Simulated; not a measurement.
Data:

```yaml
crystal:
  lattice:
    - [2.55394, 0.00000, 0.00000]
    - [-1.27697, 2.21178, 0.00000]
    - [0.00000, 0.00000, 4.22685]
  atoms:
    - { symbol: B, position: [0.66667, 0.33333, 0.99972] }
    - { symbol: B, position: [0.33333, 0.66667, 0.49972] }
    - { symbol: N, position: [0.66667, 0.33333, 0.62528] }
    - { symbol: N, position: [0.33333, 0.66667, 0.12528] }
```

Space group of this cell: P6_3mc, wurtzite. The cell is taken as given; by r2SCAN its mean pressure is -4.7 GPa.

Calculation: r2SCAN (plane waves, PAW).

The current runs along the normal of the first two printed vectors; no spin-orbit coupling. Scaled by the factor s: all lengths (ions clamped). Meshes 18×18×8 and 18×18 across the current in all rows.

| s | mean pressure (GPa) | band gap (eV) |
|---|---|---|
| 0.98 | 20.6 | 5.67 |
| 1.00 | -4.7 | 5.75 |
| 1.02 | -24.7 | ? |

Take the slope of the band gap against ln s from the two given rows, extrapolate to s = 1.02, and say what the run there gives.

Slope = (5.67 − 5.75) / ln 0.98 = 3.96 eV. The line gives 5.75 + (3.96) × ln 1.02 = 5.83 eV. The run gives 5.82 eV, slightly under the line: the gap still widens as the cell expands.
